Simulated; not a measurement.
BN: response to strain

Consider BN in the wurtzite structure (space group P6_3mc, No. 186; a = 2.5232 Å, c = 4.1751 Å). Axes: x lies along a and z along c of the hexagonal cell.

Strains are applied to the cell and any free atomic positions relax.

Calculations: LDA (plane waves to 420 eV, PAW, no spin-orbit coupling).

Candidates:
(a) uniaxial strain ε_xx = −3.00 %
(b) uniaxial strain ε_xx = −2.40 %
(c) uniaxial strain ε_xx = −0.60 %
(d) uniaxial strain ε_xx = −1.20 %

Notes on the quantities. energy relative to the base: free energy F.

Q: Order them by energy relative to the base, highest first.

A: (a) uniaxial strain ε_xx = −3.00 % (+17 meV/atom), (b) uniaxial strain ε_xx = −2.40 % (+11 meV/atom), (d) uniaxial strain ε_xx = −1.20 % (+2.6 meV/atom), (c) uniaxial strain ε_xx = −0.60 % (+0.6 meV/atom)

Whether these cells are dynamically stable was not tested.

The program is a code for electronic structure.
